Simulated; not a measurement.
Starting geometry of a relaxation of a model of amorphous carbon (C₆₄), as a machine-learned potential (CHGNet) and a short ab initio anneal left it, thermal displacements included (the thermostat lags, so the frame can be far hotter than the set 300 K). It is a model cell: composition and starting density were chosen by hand, and all elements were melted together.

```
CELL_PARAMETERS angstrom
      8.41779     0.00000     0.00000
      0.00000     8.41779     0.00000
      0.00000     0.00000     8.41779
ATOMIC_POSITIONS crystal
  C  0.37671 0.04460 0.58220
  C  0.94487 0.95466 0.47261
  C  0.95134 0.87250 0.32652
  C  0.80612 0.73833 0.51698
  C  0.86545 0.67291 0.86513
  C  0.96701 0.24816 0.59684
  C  0.43050 0.57268 0.72085
  C  0.30619 0.14294 0.30488
  C  0.87962 0.86594 0.59676
  C  0.13676 0.14861 0.23661
  C  0.53260 0.50861 0.31222
  C  0.07914 0.38692 0.61988
  C  0.43565 0.42556 0.79276
  C  0.55938 0.94141 0.20722
  C  0.70148 0.05833 0.93775
  C  0.40293 0.49464 0.19471
  C  0.46247 0.58978 0.05940
  C  0.25792 0.78955 0.04369
  C  0.47493 0.45660 0.45360
  C  0.60990 0.33590 0.95766
  C  0.40455 0.18368 0.18153
  C  0.86282 0.22581 0.73502
  C  0.24057 0.96358 0.00292
  C  0.71954 0.90022 0.97955
  C  0.81376 0.46103 0.29803
  C  0.33835 0.29414 0.71642
  C  0.61699 0.17824 0.01711
  C  0.45939 0.43197 0.96542
  C  0.31608 0.98927 0.85429
  C  0.98962 0.46372 0.73697
  C  0.39859 0.86560 0.76592
  C  0.52268 0.82764 0.48276
  C  0.05095 0.87487 0.19001
  C  0.15448 0.74421 0.15524
  C  0.12484 0.59123 0.23508
  C  0.81981 0.82915 0.87590
  C  0.63949 0.70785 0.53275
  C  0.36061 0.69105 0.97261
  C  0.23673 0.36556 0.57527
  C  0.39556 0.33376 0.10164
  C  0.13950 0.00947 0.13066
  C  0.64108 0.65515 0.09846
  C  0.90141 0.71965 0.34424
  C  0.65500 0.83532 0.11816
  C  0.72868 0.43782 0.91048
  C  0.28311 0.40214 0.43037
  C  0.39100 0.04562 0.42702
  C  0.02289 0.61815 0.79546
  C  0.32656 0.12583 0.73046
  C  0.98530 0.11790 0.47535
  C  0.46362 0.92114 0.34343
  C  0.45236 0.89719 0.60849
  C  0.74578 0.59647 0.96652
  C  0.89606 0.32774 0.28263
  C  0.79436 0.08862 0.79619
  C  0.66851 0.53295 0.22569
  C  0.97243 0.58901 0.28136
  C  0.51436 0.56537 0.57636
  C  0.24800 0.48743 0.27942
  C  0.52202 0.09589 0.13287
  C  0.00080 0.20325 0.31802
  C  0.85624 0.37446 0.81069
  C  0.82770 0.93580 0.74381
  C  0.42537 0.71298 0.82021
```

The numbers are results of PBE, scalar-relativistic without spin-orbit coupling (plane waves to 420 eV, PAW), not measurements. Sampling: one k-point at (1/4, 1/4, 1/4); Fermi-Dirac width 0.05 eV; no spin polarisation. The cell is held.

Bonds are counted up to C-C 1.74 Å.

Problem. What does the relaxation do?

Solution. The energy falls by 219 meV/atom in 10 steps, and the largest force component goes from 5.83 to 0.012 eV/Å. Self-consistency was reached. Stress components of up to 10.5 GPa stay. Mean coordination at one set of cut-offs (metal atoms count anions alone where O, N, F or Cl are present): C 3.03 to 3.03. A later run seeded with moments kept them and lay lower, so this end isn't the lowest state found.

Problem. How do the atoms move (Å, apart from the cell's own change and a common shift)?

Solution. 
| atom | dx | dy | dz |
|---|---|---|---|
| C9 | -0.29 | 0.22 | -0.26 |
| C46 | 0.15 | 0.30 | 0.19 |
| C51 | 0.28 | 0.17 | 0.15 |
| C52 | -0.33 | -0.03 | 0.02 |
| C4 | -0.18 | 0.15 | -0.23 |
| C59 | 0.03 | 0.24 | 0.21 |
| C2 | -0.08 | 0.25 | -0.15 |
| C11 | 0.02 | -0.30 | -0.02 |
| C45 | 0.21 | -0.18 | 0.13 |
| C15 | 0.28 | -0.01 | 0.03 |
| C36 | -0.16 | -0.10 | -0.20 |
| C13 | -0.23 | -0.10 | 0.07 |
| C25 | 0.22 | 0.06 | -0.12 |
| C28 | 0.06 | -0.23 | 0.06 |
| C57 | -0.14 | 0.05 | 0.19 |
| C10 | 0.10 | 0.12 | -0.16 |
| C7 | 0.21 | -0.04 | 0.07 |
| C1 | -0.22 | 0.01 | -0.05 |
| C47 | -0.10 | 0.14 | -0.12 |
| C41 | -0.01 | 0.13 | -0.17 |
| C33 | 0.14 | 0.15 | 0.05 |
| C12 | -0.15 | -0.13 | 0.06 |
| C50 | -0.04 | 0.18 | -0.08 |
| C53 | 0.11 | -0.17 | 0.03 |
| C27 | 0.16 | -0.12 | -0.02 |
| C56 | 0.07 | -0.06 | 0.17 |
| C43 | -0.04 | 0.13 | 0.14 |
| C37 | -0.15 | -0.02 | -0.12 |
| C40 | -0.19 | 0.01 | 0.03 |
| C48 | -0.18 | -0.05 | 0.03 |
| C42 | 0.03 | -0.18 | 0.00 |
| C35 | -0.03 | 0.11 | 0.13 |
| C20 | 0.10 | -0.10 | 0.11 |
| C3 | 0.15 | 0.09 | 0.00 |
| C63 | -0.03 | -0.10 | -0.14 |
| C17 | 0.03 | -0.17 | 0.00 |
| C60 | 0.17 | 0.00 | 0.01 |
| C26 | -0.14 | 0.07 | 0.00 |
| C61 | 0.08 | 0.10 | -0.08 |
| C39 | -0.08 | 0.11 | 0.07 |
| C58 | 0.14 | -0.02 | 0.02 |
| C30 | -0.02 | -0.05 | 0.13 |
| C55 | 0.09 | -0.10 | -0.05 |
| C31 | -0.11 | -0.06 | -0.01 |
| C44 | -0.04 | -0.10 | -0.06 |
| C49 | -0.11 | 0.00 | -0.06 |
| C8 | 0.00 | 0.05 | -0.12 |
| C32 | -0.07 | 0.05 | 0.08 |
| C62 | 0.04 | -0.11 | 0.02 |
| C23 | 0.01 | -0.06 | -0.09 |
| C38 | 0.10 | -0.04 | 0.04 |
| C6 | 0.03 | -0.10 | 0.03 |
| C16 | -0.07 | -0.05 | 0.07 |
| C21 | 0.08 | 0.05 | -0.06 |
| C5 | -0.01 | -0.04 | 0.10 |
| C64 | -0.09 | -0.06 | 0.00 |
| C29 | -0.02 | 0.06 | -0.08 |
| C54 | 0.06 | -0.03 | -0.07 |
| C19 | 0.02 | -0.02 | 0.08 |
| C22 | -0.01 | -0.07 | -0.04 |
| C34 | -0.01 | 0.04 | 0.06 |
| C24 | 0.04 | -0.05 | 0.01 |
| C18 | 0.06 | 0.01 | 0.01 |
| C14 | 0.04 | 0.00 | -0.01 |
